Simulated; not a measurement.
The parent structure is PbTiO₃ in the cubic perovskite structure (space group Pm-3m, No. 221; a = 3.936 Å). Axes: x, y, z lie along the cube axes.

Level of theory: r2SCAN, scalar-relativistic without spin-orbit coupling, earlier PAW set.

A first run, uniaxial strain ε_zz = −1.19 %, gives secant values C11 ≈ 340 GPa and C12 ≈ 130 GPa from its stress. A second run applies isotropic strain +0.43 %.

**Question.** What does linear elasticity predict for the bulk modulus −ΔP/(ΔV/V₀) in the second run, and what does the run give?

**Answer.** Linear elasticity: (C11 + 2 C12)/3 = 200 GPa. The run gives 190 GPa; any difference comes from nonlinear terms at these strains and numerical noise.

Whether these cells are dynamically stable was not tested. All final runs are without spin polarisation. Many cubic perovskites are stable only at high temperature; tilts and polar distortions were not tested. This is not the structure that PbTiO3 has at room temperature and ambient pressure.
